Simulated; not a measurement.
PbI2: thickness series

Start from PbI2 in the CdI2 type structure (space group P-3m1, No. 164; a = 4.5599 Å, c = 7.0539 Å).

Free-standing slabs (3 atom(s) a layer) normal to the stacking axis with 15 Å of vacuum; in-plane cell relaxed.

All numbers come from DFT with r2SCAN+rVV10, PAW potentials and a 500 eV plane-wave cutoff, without spin-orbit coupling.

Notes on the quantities. electron mass: in plane; excess energy per area of both faces: slab less bulk energy over the cell's area: twice a surface energy.

```tsv
variant	gap character	band gap	electron mass	excess energy per area of both faces	thickness between the outermost nuclei
base	–	2.58 eV	–	–	–
1 layer	indirect, K–Γ (67 % along) → Γ	2.95 eV	0.27 mₑ (at Γ)	0.18 J/m²	3.77 Å
2 layers	indirect, K–Γ (83 % along) → Γ	2.82 eV	0.26 mₑ (at Γ)	0.19 J/m²	10.82 Å
4 layers	direct at Γ	2.67 eV	0.25 mₑ (at Γ)	0.19 J/m²	24.92 Å
```

The excess energy carries the mismatch between the slab's and the bulk's meshes. Spin-orbit coupling, missing from the scalar runs, can matter with I and Pb. Effective masses come from finite differences of ±0.01 Å⁻¹. Whether these cells are dynamically stable was not tested.
